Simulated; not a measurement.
CdSe under load (space group P6_3mc), the program with PBEsol with spin-orbit coupling, rigid bands. Condition of this run: uniaxial stress zz = 1 GPa (compression positive) (the target of the relaxation). Band gap 0.45 eV, N_c = 3.61e17 cm⁻³ and N_v = 2.08e19 cm⁻³ at 300 K, conductivity masses along z (a = (4.33, 0.00, 0.00) Å; b = (-2.16, 3.75, 0.00) Å; c = (0.00, 0.00, 6.90) Å) of 0.0608 mₑ (electrons) and 0.665 mₑ (holes). Take k_BT = 0.02585 eV.

### Question
Find the intrinsic carrier density and the intrinsic Fermi level.

### Answer
n_i = √(N_c N_v) exp(−E_g/2k_BT) = 2.74e18 × exp(−8.70) = 4.5e14 cm⁻³. The level lies (k_BT/2) ln(N_v/N_c) = 52 meV from mid-gap (positive towards the conduction band). Each 0.1 eV added to the gap lowers n_i by a factor of 6.9.

### Question
What thermal injection velocity √(2k_BT/πm) limits a ballistic channel along the direction named?

### Answer
2.18e7 cm/s for electrons and 6.60e6 cm/s for holes, a ratio of √(m_h/m_e) = 3.31, for dilute carriers.

Rigid bands with the computed gap, which PBEsol puts far too low for CdSe, so that the real intrinsic density is lower by many orders of magnitude; masses take one relaxation time for all states.
